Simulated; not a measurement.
Consider TaN in the rock salt structure (space group Fm-3m, No. 225; a = 4.417 Å). Axes: x, y, z lie along the cube axes.

All numbers come from PBE, without spin-orbit coupling.

Before the change:

| Item | Value |
|---|---|
| Pressure | 0.0 GPa |
| Shortest interatomic distance | 2.209 Å |
| Band gap | zero |

The change: tensor shear ε_xy = −1.25 % (engineering shear γ = -0.0250); the atoms relax in the strained cell.

Task: What happens to the energy relative to the base, pressure, shortest interatomic distance and band gap?

Result: The energy goes up by 1.2 meV/atom; the pressure (mean of the normal stresses, compression positive) stays essentially unchanged (0.0 GPa against 0.1 GPa); the shortest interatomic distance stays 2.209 Å; the band gap stays zero.

Without a gap, meshes like the base's 18×18×18 leave anisotropic stresses uncertain by several tenths of a GPa, and small strain energies with them. No phonon test of stability was made. All final runs are without spin polarisation. This is not the structure that TaN has at room temperature and ambient pressure.
